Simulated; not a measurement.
A structure of TaS2 on MoSSe (MoSSe trigonal-prismatic (1H); TaS2 trigonal-prismatic (1H); facing S atop Se, which symmetry holds and which is mostly a maximum against sliding; layers strained to one cell) off equilibrium:

```xyz
6
Lattice="3.2171 0.0000 0.0000 -1.6086 2.7861 0.0000 0.0000 0.0000 27.4900" Properties=species:S:1:pos:R:3 pbc="T T T"
S      1.6086     0.9287     9.0000
Mo     0.0000     1.8574    10.5300
Se     1.6086     0.9287    12.2500
S      1.6086     0.9287    15.3500
Ta     0.0000     0.0000    16.9200
S      1.6086     0.9287    18.4900
```

Level of theory: PBE+D3(BJ) (plane waves to 420 eV, PAW). Spin–orbit coupling is left out; the runs are not spin-polarised. Its k-point mesh 15×15×1, Fermi–Dirac width 0.05 eV. A dipole correction is on.

Task: What forces act on the atoms (eV/Å, in the order given)?

Result: 
| atom | Fx | Fy | Fz |
|---|---|---|---|
| S1 | 0.000 | 0.000 | -0.038 |
| Mo2 | 0.000 | 0.000 | 0.196 |
| Se3 | 0.000 | 0.000 | -0.453 |
| S4 | 0.000 | 0.000 | -0.112 |
| Ta5 | 0.000 | 0.000 | -0.242 |
| S6 | 0.000 | 0.000 | 0.648 |
